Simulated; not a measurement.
An ideal cubic perovskite cell is held by its symmetry; such compounds can tilt or shift off centre at room temperature. The starting structures come from a database of crystals and need not be the phases stable at ambient conditions.

 Where the default PAW files enter, the runs use the earlier of the program's two default sets.

Crystal: CsGeBr3 (Pm-3m, cubic perovskite, not sure to be the ambient phase, 5 atoms a cell, 33.9 Å³ an atom); both levels run on this one cell.

Complex bands along the normal of (001) by the program (plane waves, PAW, no spin-orbit coupling). r2SCAN gives a gap of 0.68 eV and a slowest mid-gap decay of 0.047 1/Å.

Question: What does PBE give on the same cell, and what does that do to the current through 2 nm?

Answer: Gap 0.57 eV, κ = 0.042 1/Å. The mid-gap transmission through 2 nm changes by exp(2 × 20 × (0.047 − 0.042)) = a factor of 1.2 against r2SCAN.

The program is a code for electronic structure.
